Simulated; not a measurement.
Band offsets of ZnS less Ge at a (110) junction, both in the zinc blende type on the lattice of Ge, plain interfaces, from a superlattice of 14 Ge and 6 ZnS layers relaxed at PBE. Every level ran on that geometry; hybrids on coarser meshes.

Methods: PBE (plane waves to 420 eV, PAW); HSE06 (plane waves to 420 eV, PAW); HSE06 with spin-orbit coupling (plane waves to 420 eV, PAW). Geometries and values that name no level are of the first. Values not marked SOC have no spin–orbit coupling; PBE gaps are too small against experiment. Its k-point mesh 8×6×1, Fermi–Dirac width 0.01 eV. HSE06 ran on meshes of its own (5×4×5, 4×3×1, 4×3×4, 4×3×5); its edges and gaps are taken over the mesh and over extra points off it, mostly where PBE has its edges.

```json
[
 {"level": "HSE06", "valence offset (eV)": "-1.92", "conduction offset (eV)": "+0.28", "alignment": "type I"},
 {"level": "HSE06+SOC", "valence offset (eV)": "-2.00", "conduction offset (eV)": "+0.26", "alignment": "type I"}
]
```

Task: Why is there no PBE row?

Result: PBE closes the gap of bulk Ge and all but closes that of the superlattice, so band counts don't tell its edges and its line-up can't be trusted.
